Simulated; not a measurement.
# hcp Ti (0 0 1) on alpha cristobalite (1 0 1), one O vacancy in the substrate at each interface (film strained to the substrate, started from cuts of the bulks and a machine-learned relaxation)

A periodic stack without vacuum, hcp Ti (0 0 1) on alpha cristobalite (1 0 1), one O vacancy in the substrate at each interface (film strained to the substrate, started from cuts of the bulks and a machine-learned relaxation): substrate slab Si14O26, film Ti24, surface cells [[0, 1], [-1, 0]] and [[-3, 0], [-1, -2]], film strained by -1.0 and -0.1 %, outermost planes OSi/OSi and Ti/Ti as cut, which need not be the usual terminations and can put a slab off its formula.

The start was prepared with a machine-learned potential, and the result is one local minimum, with the in-plane cell held and forces under 0.04 eV/Å; the film can end far from its bulk form.

Computed with PBE (plane waves to 420 eV, PAW). Spin–orbit coupling is left out; the runs are not spin-polarised; PBE gaps are too small against experiment. Its k-point mesh 3×5×1, Fermi–Dirac width 0.05 eV.

| Quantity | Value |
|---|---|
| interface area | 44.4 Å² |
| period | 22.61 Å |
| gaps between the outermost planes at the two interfaces | 1.15 and 1.04 Å |
| Si–Ti contacts across the interfaces within 1.22 times the sum of covalent radii | 17, mean 2.75 Å |
| O–Ti contacts across the interfaces within 1.22 times the sum of covalent radii | 9, mean 2.13 Å |

```xyz
64
Lattice="8.7262 0.0026 -0.2948 0.0024 5.0818 0.1150 -0.8025 0.5259 22.6699" Properties=species:S:1:pos:R:3 pbc="T T T"
Si     7.6678     4.1960     1.4064
Si     3.6007     1.4588     1.2379
Si     3.6239     1.8603     4.2659
Si     1.6529     4.0109     1.1957
O      0.5159     4.2835     2.3203
O      4.2136     1.7633     2.7302
O      7.5934     0.5669     0.3210
O      3.0565     4.8993     1.4744
O      6.9004     4.3579     2.8731
O      2.1145     2.3737     1.3066
O      2.0203     1.5644     4.2781
Si     4.8093     4.3606     5.7058
Si     0.6413     1.4859     5.1511
Si     0.7137     1.7377     8.2991
Si     7.5823     4.0393     4.3462
O      6.3847     4.0573     5.4483
O      3.8712     3.3658     4.8248
O      1.0295     1.7304     6.7095
O      4.4462     0.8132     5.1931
O     -0.0045     5.0947     5.0962
O      4.4935     4.1809     7.2853
O      8.2680     2.5620     4.3249
O      7.8754     1.3552     8.2330
Si     1.9119     4.2611     9.7409
Si     6.6726     1.2935     9.3304
Si     6.6596     1.5332    12.3067
Si     4.8810     3.8569     8.8287
O      3.5001     3.8996     9.6998
O      1.0251     3.2336     8.8526
O      7.3598     1.5345    10.8073
O      1.6952     0.6881     9.0634
O      5.9699     4.9103     9.4199
O      1.3704     4.1996    11.2941
O      5.5372     2.3803     8.9294
O      5.0546     1.7286    11.8340
Si     3.9321     1.3332    12.9536
Si     1.9829     3.8996    12.7809
O      7.1015     2.9645    13.1243
O      3.4802     4.7759    12.7749
O      2.5061     2.2260    12.6674
Ti     5.0458     1.7824    15.2735
Ti     2.3329     2.2001    14.8108
Ti     4.0793     4.3917    14.7877
Ti    -0.5893     1.8491    14.8233
Ti     0.7565     4.4716    15.3062
Ti     6.8532     4.4758    14.3178
Ti     3.5820     2.8450    17.4254
Ti     0.8813     2.4180    17.1321
Ti     2.6521     0.3010    16.9496
Ti     6.9874     2.8757    16.9237
Ti    -0.8015     0.3364    17.3943
Ti     5.3201    -0.1606    17.0352
Ti     5.4837     1.7127    19.2179
Ti     2.0418     1.7456    19.4925
Ti     3.7620     4.6942    19.6667
Ti    -0.6189     2.1768    19.7263
Ti     1.0862     4.3019    19.2921
Ti     6.4505     4.2721    19.5562
Ti     3.8477     2.5237    21.4106
Ti     0.9641     2.8722    21.8871
Ti     2.2903     0.3626    21.8003
Ti     6.6272     2.7806    21.9918
Ti    -0.4671     0.1425    21.5272
Ti     5.3624     0.2471    21.7912
```
